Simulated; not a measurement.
Data:

```xyz
4
Lattice="3.1241 0.0000 0.0000 -1.5621 2.7056 0.0000 0.0000 0.0000 5.1270" Properties=species:S:1:pos:R:3 pbc="T T T"
Si     1.5621     0.9019     0.0027
Si     0.0000     1.8037     2.5662
C      1.5621     0.9019     3.2027
C      0.0000     1.8037     0.6392
```

Wurtzite SiC, stretched evenly in all directions from its relaxed PBE cell by a linear strain of 0.0104. The cell was held fixed and only the atoms were relaxed. No spin polarisation.

Computed with PBE, spin-orbit coupling left out. Settings: 12×12×7 k-points, 0.05 eV Fermi–Dirac smearing.

**Question.** Predict the valence-band top at Γ (three highest levels, from the VBM).

**Answer.** 0.00, 0.00, -0.11 eV.

**Question.** What gap character does the calculation give?

**Answer.** Indirect, Γ → K.

**Question.** Estimate the band gap.

**Answer.** 2.36 eV.

**Question.** What electron mass (principal values) does the calculation give?

**Answer.** 0.27, 0.45, 0.45 mₑ.

Masses are band curvatures over ±0.01 Å⁻¹ around the edge. Each relaxation kept the symmetry of its starting cell; stability was not tested.
